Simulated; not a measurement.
Starting geometry of a relaxation of a model of amorphous Ti20O35, as a machine-learned potential (CHGNet) left it. It is a model cell: composition and starting density were chosen by hand, and all elements were melted together. Formal charges leave 10 electrons over.

```yaml
crystal:
  lattice:
    - [8.84240, 0.00000, 0.00000]
    - [0.00000, 8.84240, 0.00000]
    - [0.00000, 0.00000, 8.84240]
  atoms:
    - { symbol: Ti, position: [0.09500, 0.38132, 0.94422] }
    - { symbol: Ti, position: [0.56591, 0.96304, 0.16482] }
    - { symbol: Ti, position: [0.21129, 0.94934, 0.22560] }
    - { symbol: Ti, position: [0.43060, 0.62689, 0.07516] }
    - { symbol: Ti, position: [0.71480, 0.76867, 0.77047] }
    - { symbol: Ti, position: [0.41032, 0.13124, 0.42125] }
    - { symbol: Ti, position: [0.90776, 0.53736, 0.57342] }
    - { symbol: Ti, position: [0.05957, 0.73266, 0.79437] }
    - { symbol: Ti, position: [0.06208, 0.89474, 0.50834] }
    - { symbol: Ti, position: [0.90791, 0.02967, 0.92710] }
    - { symbol: Ti, position: [0.75809, 0.16306, 0.44517] }
    - { symbol: Ti, position: [0.60424, 0.40569, 0.66719] }
    - { symbol: Ti, position: [0.28043, 0.53453, 0.47791] }
    - { symbol: Ti, position: [0.21687, 0.02229, 0.87645] }
    - { symbol: Ti, position: [0.72724, 0.33126, 0.05412] }
    - { symbol: Ti, position: [0.88297, 0.70714, 0.18259] }
    - { symbol: Ti, position: [0.95324, 0.40904, 0.28014] }
    - { symbol: Ti, position: [0.34243, 0.36112, 0.19709] }
    - { symbol: Ti, position: [0.59161, 0.10791, 0.80424] }
    - { symbol: Ti, position: [0.40434, 0.74332, 0.72943] }
    - { symbol: O, position: [0.38897, 0.83838, 0.15653] }
    - { symbol: O, position: [0.79352, 0.34715, 0.55492] }
    - { symbol: O, position: [0.08105, 0.45859, 0.46701] }
    - { symbol: O, position: [0.76062, 0.99137, 0.76331] }
    - { symbol: O, position: [0.37951, 0.13073, 0.19573] }
    - { symbol: O, position: [0.24126, 0.00716, 0.44263] }
    - { symbol: O, position: [0.91744, 0.04622, 0.46936] }
    - { symbol: O, position: [0.35145, 0.33044, 0.42055] }
    - { symbol: O, position: [0.04095, 0.51671, 0.78183] }
    - { symbol: O, position: [0.42859, 0.52782, 0.64507] }
    - { symbol: O, position: [0.56966, 0.80961, 0.62235] }
    - { symbol: O, position: [0.06369, 0.97113, 0.74102] }
    - { symbol: O, position: [0.04468, 0.81071, 0.29064] }
    - { symbol: O, position: [0.89830, 0.78765, 0.93832] }
    - { symbol: O, position: [0.21718, 0.72851, 0.59173] }
    - { symbol: O, position: [0.12347, 0.33758, 0.17191] }
    - { symbol: O, position: [0.91218, 0.24794, 0.94007] }
    - { symbol: O, position: [0.84512, 0.58974, 0.36140] }
    - { symbol: O, position: [0.66920, 0.09333, 0.02494] }
    - { symbol: O, position: [0.54986, 0.44490, 0.13021] }
    - { symbol: O, position: [0.79452, 0.26293, 0.25722] }
    - { symbol: O, position: [0.24434, 0.78162, 0.88594] }
    - { symbol: O, position: [0.20985, 0.23520, 0.86317] }
    - { symbol: O, position: [0.70580, 0.80889, 0.17920] }
    - { symbol: O, position: [0.60778, 0.32065, 0.85742] }
    - { symbol: O, position: [0.56165, 0.18776, 0.59397] }
    - { symbol: O, position: [0.91586, 0.75458, 0.61870] }
    - { symbol: O, position: [0.88319, 0.50699, 0.08385] }
    - { symbol: O, position: [0.60232, 0.03276, 0.35891] }
    - { symbol: O, position: [0.73926, 0.56065, 0.72255] }
    - { symbol: O, position: [0.34109, 0.58346, 0.29174] }
    - { symbol: O, position: [0.28183, 0.50206, 0.00550] }
    - { symbol: O, position: [0.54783, 0.70542, 0.90588] }
    - { symbol: O, position: [0.42031, 0.99638, 0.81150] }
    - { symbol: O, position: [0.09337, 0.01087, 0.05933] }
```

Method: PBE, scalar-relativistic without spin-orbit coupling (plane waves to 420 eV, PAW). Sampling: the zone centre alone; Fermi-Dirac width 0.02 eV; no spin polarisation. The cell may change its volume, not its shape.

Bonds are counted up to Ti-Ti 3.12 Å, Ti-O 2.54 Å, O-O 1.58 Å. Two cations that share two anions don't count as bonded, nor two that share one unless they lie closer than Ti-Ti 3.04 Å.

Q: What does the relaxation do?

A: The energy falls by 19 meV/atom in 13 steps, and the largest force component goes from 0.85 to 0.028 eV/Å. The calculation finished and met its thresholds. The volume changes by -0.5 %, to 688.1 Å³ (the energy change holds a step of up to some meV/atom where a fresh plane-wave basis is taken at the new cell). Stress components of up to 1.2 GPa stay. Mean coordination at one set of cut-offs (metal atoms count anions alone where O, N, F or Cl are present): Ti 5.45 to 5.40, O 3.11 to 3.09. A later run seeded with moments kept them and lay lower, so this end isn't the lowest state found.

Q: Which 12 atoms move most, and how (Å, apart from the cell's own change and a common shift)?

A: 
| atom | dx | dy | dz |
|---|---|---|---|
| O54 | 0.08 | 0.21 | 0.29 |
| O23 | 0.07 | -0.26 | 0.14 |
| Ti17 | -0.12 | -0.08 | 0.25 |
| Ti9 | 0.01 | -0.17 | -0.21 |
| O38 | 0.21 | 0.10 | 0.12 |
| O32 | -0.04 | 0.14 | 0.21 |
| Ti20 | -0.07 | -0.24 | -0.03 |
| O22 | 0.08 | 0.06 | -0.21 |
| Ti14 | 0.06 | 0.18 | 0.11 |
| O33 | 0.10 | -0.02 | -0.18 |
| O30 | -0.09 | -0.15 | 0.02 |
| O31 | -0.17 | -0.04 | 0.02 |
